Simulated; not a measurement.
Nb(N,C) alloys, rock salt start, 16-atom cells

Cells and atoms relaxed. Order is of the mixed sites (0 random, negative unlike neighbours favoured); cells of high symmetry are ordered arrangements. Cells 2 and 5 are the same arrangement. Enthalpies are against end members held in the ideal rock salt structure (Fm-3m), which for NbN is dynamically unstable. In cell 4 symmetry likewise holds every atom on its ideal site, so that its enthalpy lacks the gain from displacements that the other cells have. The other alloy cells could move off ideal sites, and cell 7 did so too: with one C on eight sites it would be Fm-3m undistorted, but from a start with displaced atoms (P1) it relaxed to R3m. Negative enthalpies, above all in N-rich cells, thus hold energy gained by distortion and not only by mixing N with C. NbN is more stable in hexagonal forms than in the rock salt type, so that mixing against the stable forms costs more.

Calculation: PBE (plane waves to 420 eV, PAW). No spin–orbit coupling; the runs are not spin-polarised.

| site fractions | space group | order in the first shell | volume (Å³/atom) | mixing enthalpy (meV a site of the first mixed sublattice) |
|---|---|---|---|---|
| (1) N 0.250, C 0.750 | Cmmm | -0.11 | 11.22 | -34 |
| (2) N 0.500, C 0.500 | Imma | -0.17 | 11.10 | -47 |
| (3) N 0.500, C 0.500 | Fd-3m | 0.00 | 11.12 | -70 |
| (4) N 0.500, C 0.500 | P4/mmm | -0.33 | 11.04 | -6 |
| (5) N 0.500, C 0.500 | Imma | -0.17 | 11.10 | -47 |
| (6) N 0.625, C 0.375 | R-3m | -0.07 | 11.06 | -67 |
| (7) N 0.875, C 0.125 | R3m | -0.14 | 10.87 | -78 |
